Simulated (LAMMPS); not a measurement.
Simulation of CoAl (CsCl type), 1024 atoms, at 2280 K and 0 GPa, heated as the crystal.

Model: classical MD, pair style meam, file MoCoNiVFeAlCr_2nn.meam (LAMMPS).

| Property | Result |
|---|---|
| state found | crystal; no diffusion seen in 30 ps |
| density | 5.391 ± 0.001 g/cm³ |
| volume per atom | 13.231 ± 0.003 Å³/atom |
| enthalpy per atom | -3.7853 ± 0.0007 eV/atom |
| first peak of g(r), Al-Co | 2.49 Å, height 4.4 |
| coordination number of Al by Co | 8.00 (counted to 3.74 Å) |
| coordination number of Co by Al | 8.00 (counted to 3.74 Å) |
| first peak of g(r), Al-Al | 2.87 Å, height 2.0 |
| coordination number of Al by Al | 6.06 (counted to 3.58 Å) |
| first peak of g(r), Co-Co | 2.85 Å, height 1.7 |
| coordination number of Co by Co | 5.80 (counted to 3.54 Å) |
| most common Al-Al-Co angle | at the 3° bin centred on 52.5°, after smoothing over three bins (mean of all 90°) |
| most common Al-Al-Al angle | at the 3° bin centred on 88.5°, after smoothing over three bins (mean of all 105°) |
| mean frequency of the vibrational (phonon) density of states | 7.2 THz |
| cost | very roughly 17 core-minutes |

Potential: file MoCoNiVFeAlCr_2nn.meam of the LAMMPS distribution; its header cites Wang, J., Kwon, H., Kim, H.S. et al. A neural network model for high entropy alloy design. npj Comput Mater 9, 60 (2023).

Caution: a run this short can hold a crystal over, or a liquid under, the potential's own melting point, which these runs don't give.

States go by the mean squared displacement: a species diffuses where it passes 1.5 Å², still rises and gives D over 1e-6 cm²/s; a crystal has left its structure where atoms lie 0.35 Å off their sites on average or a cubic box changes its shape by 3 %, or the axial ratios of another lie 8 % off the starting cell's, which the potential's own relaxation can also do.

The ± values are statistical; the model's systematic error is not in them.

```tsv
frequency (THz)	vibrational (phonon) density of states (1/THz), total	vibrational (phonon) density of states (1/THz), Al	vibrational (phonon) density of states (1/THz), Co
0.1210	0.0004	0.0001	0.0003
0.6060	0.0031	0.0008	0.0023
1.091	0.0141	0.0037	0.0104
1.575	0.0264	0.0067	0.0197
2.060	0.0509	0.0119	0.0390
2.545	0.0740	0.0153	0.0587
3.029	0.1121	0.0207	0.0914
3.514	0.1503	0.0242	0.1260
3.999	0.1714	0.0232	0.1482
4.484	0.1633	0.0204	0.1429
4.969	0.1181	0.0196	0.0984
5.453	0.0836	0.0224	0.0612
5.938	0.0684	0.0260	0.0424
6.422	0.0631	0.0317	0.0314
6.907	0.0609	0.0363	0.0246
7.392	0.0635	0.0425	0.0210
7.877	0.0698	0.0509	0.0189
8.361	0.0734	0.0565	0.0169
8.846	0.0765	0.0611	0.0154
9.331	0.0762	0.0623	0.0139
9.816	0.0733	0.0608	0.0125
10.30	0.0654	0.0548	0.0106
10.79	0.0553	0.0467	0.0086
11.27	0.0481	0.0408	0.0073
11.75	0.0408	0.0346	0.0062
12.24	0.0364	0.0309	0.0055
12.72	0.0319	0.0274	0.0045
13.21	0.0275	0.0237	0.0038
13.69	0.0243	0.0209	0.0034
14.18	0.0212	0.0183	0.0029
14.66	0.0184	0.0159	0.0025
15.15	0.0160	0.0139	0.0021
15.63	0.0135	0.0116	0.0018
16.12	0.0110	0.0094	0.0016
16.60	0.0094	0.0080	0.0014
17.09	0.0078	0.0066	0.0012
17.57	0.0066	0.0055	0.0011
18.06	0.0055	0.0045	0.0009
18.54	0.0046	0.0038	0.0008
19.03	0.0039	0.0032	0.0007
19.51	0.0033	0.0027	0.0006
19.99	0.0028	0.0022	0.0005
20.48	0.0024	0.0019	0.0005
20.96	0.0020	0.0016	0.0004
21.45	0.0017	0.0013	0.0004
21.93	0.0015	0.0011	0.0003
22.42	0.0012	0.0009	0.0003
22.90	0.0011	0.0008	0.0003
23.39	0.0009	0.0007	0.0002
23.87	0.0008	0.0006	0.0002
```

```
r (Å)  g(r), Al-Co  g(r), Al-Al  g(r), Co-Co
-----  -----------  -----------  -----------
1.900        0.000        0.000        0.000
1.940        0.002        0.000        0.000
1.980        0.005        0.000        0.000
2.020        0.039        0.000        0.000
2.060        0.126        0.000        0.003
2.100        0.255        0.000        0.019
2.140        0.521        0.003        0.021
2.180        0.939        0.009        0.078
2.220         1.47        0.025        0.103
2.260         2.21        0.046        0.188
2.300         2.88        0.062        0.228
2.340         3.49        0.120        0.331
2.380         3.98        0.189        0.426
2.420         4.24        0.379        0.546
2.460         4.42        0.496        0.721
2.500         4.45        0.636        0.900
2.540         4.25        0.780        0.986
2.580         4.10         1.03         1.17
2.620         3.72         1.19         1.37
2.660         3.42         1.45         1.52
2.700         2.99         1.55         1.62
2.740         2.59         1.71         1.59
2.780         2.33         1.85         1.64
2.820         1.94         1.93         1.65
2.860         1.62         2.01         1.71
2.900         1.33         1.97         1.67
2.940         1.14         1.91         1.60
2.980        0.988         1.79         1.52
3.020        0.734         1.77         1.48
3.060        0.598         1.74         1.45
3.100        0.485         1.55         1.29
3.140        0.365         1.35         1.25
3.180        0.300         1.35         1.09
3.220        0.246         1.07         1.05
3.260        0.192         1.05        0.939
3.300        0.152        0.892        0.949
3.340        0.120        0.874        0.810
3.380        0.086        0.732        0.851
3.420        0.062        0.621        0.693
3.460        0.053        0.574        0.704
3.500        0.044        0.541        0.694
3.540        0.034        0.491        0.643
3.580        0.024        0.492        0.684
3.620        0.014        0.494        0.632
3.660        0.012        0.536        0.757
3.700        0.014        0.589        0.769
3.740        0.012        0.730        0.856
3.780        0.010        0.799        0.950
3.820        0.009        0.899        0.958
3.860        0.013         1.00         1.08
3.900        0.019         1.19         1.31
3.940        0.022         1.30         1.28
3.980        0.028         1.47         1.48
4.020        0.047         1.55         1.61
4.060        0.073         1.75         1.58
4.100        0.087         1.72         1.68
4.140        0.118         1.90         1.65
4.180        0.179         1.90         1.71
4.220        0.244         1.88         1.75
4.260        0.313         1.81         1.67
4.300        0.401         1.76         1.62
4.340        0.527         1.65         1.55
4.380        0.660         1.52         1.49
4.420        0.816         1.45         1.37
4.460         1.00         1.29         1.23
4.500         1.18         1.17         1.16
4.540         1.37         1.03         1.06
4.580         1.50        0.868         1.01
4.620         1.75        0.777        0.937
4.660         1.90        0.735        0.924
4.700         2.08        0.736        0.875
4.740         2.26        0.701        0.814
4.780         2.36        0.689        0.852
4.820         2.47        0.753        0.863
4.860         2.47        0.767        0.845
4.900         2.51        0.813        0.822
4.940         2.49        0.834        0.871
4.980         2.45        0.955        0.836
5.020         2.36        0.920        0.809
5.060         2.18        0.945        0.871
5.100         2.07        0.984        0.849
5.140         1.89        0.956        0.839
5.180         1.76        0.929        0.807
5.220         1.56        0.921        0.758
5.260         1.40        0.886        0.760
5.300         1.27        0.825        0.772
5.340         1.11        0.740        0.723
5.380        0.933        0.694        0.685
5.420        0.827        0.645        0.667
5.460        0.702        0.590        0.630
5.500        0.577        0.571        0.602
5.540        0.466        0.528        0.533
5.580        0.413        0.489        0.560
5.620        0.348        0.497        0.580
5.660        0.299        0.509        0.543
5.700        0.272        0.507        0.535
5.740        0.254        0.491        0.533
5.780        0.248        0.501        0.549
5.820        0.280        0.519        0.570
5.860        0.303        0.530        0.553
5.900        0.370        0.567        0.569
5.940        0.408        0.560        0.631
5.980        0.473        0.584        0.649
```
